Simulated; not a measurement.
# A computed series for ZnGeP2: pressure series

The parent structure is ZnGeP$_{2}$ in the chalcopyrite structure (space group I-42d, No. 122; a = 5.374 Å, c = 10.625 Å).

Cell and atoms are relaxed at each pressure.

Computed with an electronic-structure code, LDA, PAW, cutoff 420 eV, no SOC.

| case | smallest direct gap | band gap | volume per atom |
|---|---|---|---|
| base | 1.18 eV | 1.00 eV | 19.18 Å³ |
| pressure −2 GPa | 1.23 eV | 1.04 eV | 19.64 Å³ |
| pressure −1 GPa | 1.20 eV | 1.02 eV | 19.40 Å³ |
| pressure 0.9 GPa | 1.16 eV | 0.99 eV | 18.99 Å³ |
| pressure 2.1 GPa | 1.13 eV | 0.97 eV | 18.75 Å³ |
| pressure 4.5 GPa | 1.08 eV | 0.93 eV | 18.32 Å³ |
| pressure 9 GPa | 0.98 eV | 0.86 eV | 17.64 Å³ |
| pressure 15 GPa | 0.87 eV | 0.78 eV | 16.89 Å³ |
| pressure 22.5 GPa | 0.75 eV | 0.68 eV | 16.15 Å³ |
| pressure 30 GPa | 0.64 eV | 0.59 eV | 15.53 Å³ |

Load acts through the strain it causes; cell and atoms are relaxed under it. No phonon test of stability was made. Competing high-pressure phases were not computed.
